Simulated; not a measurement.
Consider Rh in the fcc (Cu type) structure (space group Fm-3m, No. 225; relaxed with 0.1 eV smearing).

```yaml
crystal:
  lattice:
    - [0.00000, 1.90077, 1.90077]
    - [1.90077, 0.00000, 1.90077]
    - [1.90077, 1.90077, 0.00000]
  atoms:
    - { symbol: Rh, position: [0.00000, 0.00000, 0.00000] }
```

Cartesian axes are those of the cell as printed.

Calculations: DFT with r2SCAN, PAW potentials and a 500 eV plane-wave cutoff, no SOC.

Strains are applied to the cell and any free atomic positions relax; under biaxial strain the out-of-plane vector relaxes too.

One change was made to it. Results:

```csv
quantity,base,after
energy relative to the base (free energy F),0 meV/atom,+27 meV/atom
```

### Question
What was done to the base?
A. biaxial strain −2.50 %, plane normal [001], relaxed out of plane
B. biaxial strain −0.50 %, plane normal [001], relaxed out of plane
C. biaxial strain −3.00 %, plane normal [001], relaxed out of plane

### Answer
A, biaxial strain −2.50 %, plane normal [001], relaxed out of plane. For comparison, the energy relative to the base in the other runs: biaxial strain −0.50 %, plane normal [001], relaxed out of plane gives +1.0 meV/atom; biaxial strain −3.00 %, plane normal [001], relaxed out of plane gives +40 meV/atom.

No phonon test of stability was made. The final runs are not spin-polarised.
